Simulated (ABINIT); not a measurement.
Worked example: self-consistent single point of Pt3Ti (P4mm, 4 atoms in the cell) in ABINIT.

Method of the run: PBE, PAW (JTH v2.0 PBE PAW) (plane waves; ABINIT).

```
CELL_PARAMETERS angstrom
      3.93960     0.00000     0.00000
      0.00000     3.93960     0.00000
      0.00000     0.00000     3.93960
ATOMIC_POSITIONS crystal
  Ti 0.00000 0.00000 0.01269
  Pt 0.00000 0.50000 0.50000
  Pt 0.50000 0.00000 0.50000
  Pt 0.50000 0.50000 0.00000
```

Reference input (self-consistent single point, DFT, PBE, plane waves, PAW (JTH v2.0 PBE PAW)): pseudos = [Ti.GGA_PBE-JTH.xml, Pt.GGA_PBE-JTH.xml]; ecut = 60 Ry; pawecutdg = 120 Ry; occopt = 7; tsmear = 0.00367493 Ha; ngkpt = 4 4 4; nshiftk = 1; shiftk = 0 0 0; potentials = JTH v2.0 PBE PAW; nband = 28; kptopt = 1; nstep = 50. This run's input differs from it in these lines:

```diff
@@ -27,3 +27,3 @@
 nstep 50
-tolvrs 1.0e-10
+toldfe 3.7e-14
 prtwf 0
```

Output (repeated stretches shortened):

```
--- !BeginCycle
solver: {iscf: 17, nstep: 50, nline: 4, wfoptalg: 10, }
tolerances: {toldfe: 3.70E-14, }
...

     iter   Etot(hartree)      deltaE(h)  residm     nres2
 ETOT  1  -136.39524667069    -1.364E+02 7.723E+00 5.055E+01
 ETOT  2  -140.04768812993    -3.652E+00 2.201E-01 7.684E+01
 ETOT  3  -139.82950444686     2.182E-01 1.243E-01 3.283E+00
 ETOT  4  -139.84399256445    -1.449E-02 1.913E-01 2.904E+00
 ETOT  5  -139.84410679573    -1.142E-04 1.342E-02 4.722E+00
   [... 41 lines left out ...]
 ETOT 47  -139.84223875500     6.253E-13 1.179E-07 1.208E-19
 ETOT 48  -139.84223875500     2.103E-12 1.301E-07 1.119E-19
 ETOT 49  -139.84223875500    -9.095E-13 7.458E-08 4.908E-20
 ETOT 50  -139.84223875500    -6.821E-13 9.018E-08 4.603E-21

 Cartesian components of stress tensor (hartree/bohr^3)
  sigma(1 1)= -5.34873544E-05  sigma(3 2)=  0.00000000E+00
  sigma(2 2)= -5.34873544E-05  sigma(3 1)=  0.00000000E+00
  sigma(3 3)= -5.40560880E-05  sigma(2 1)=  0.00000000E+00
 scprqt:  WARNING -
  nstep=   50 was not enough SCF cycles to converge;
  maximum energy difference=  6.821E-13 exceeds toldfe=  3.700E-14

 ----iterations are completed or convergence reached----

 reduced coordinates (array xred) for    4 atoms
       0.000000000000      0.000000000000      0.012692000000
       0.000000000000      0.500000000000      0.500000000000
   [... lines left out ...]
 Fermi (or HOMO) energy (hartree) =   0.35290   Average Vxc (hartree)=  -0.44748
 Fermi (or HOMO) energy (eV) =   9.60280   Average Vxc (eV)= -12.17651
   [... lines left out ...]
 Eigenvalues (   eV  ) for nkpt=  18  k points:
 prteigrs : prtvol=0 or 1, do not print more k-points.

--- !EnergyTerms
kinetic             :  3.14557191558881E+01
hartree             :  1.71149146742840E+01
xc                  : -1.19465732849861E+01
Ewald energy        : -1.36233019819358E+02
psp_core            :  1.23340092719786E+01
local_psp           : -6.02751988353864E+01
   [... line with the PAW spherical terms left out, which also count towards the internal energy ...]
internal            : -1.39841819163290E+02
'-kT*entropy'       : -4.19591751794304E-04
total_energy        : -1.39842238755042E+02
total_energy_eV     : -3.80530083860521E+03
...

-Cartesian components of stress tensor (GPa)         [Pressure=  1.5792E+00 GPa]
- sigma(1 1)= -1.57365203E+00  sigma(3 2)=  0.00000000E+00
- sigma(2 2)= -1.57365203E+00  sigma(3 1)=  0.00000000E+00
- sigma(3 3)= -1.59038475E+00  sigma(2 1)=  0.00000000E+00

 Calculation completed.
```

The run missed its energy threshold within 50 iterations only because 3.7e-14 Ha is about the rounding limit of double precision for a total energy of this size. The density had settled, and the last energy changes are rounding noise.

The starting cell has typed, rounded lattice constants, without a prior relaxation at this level. Its lattice was rescaled by up to half a per cent. One atom was moved a little off its site on purpose.

These are the values that this program gave, and no reference: the one-centre exchange-correlation terms come from a truncated expansion.

Cost on one core of a shared machine: roughly 7 min.
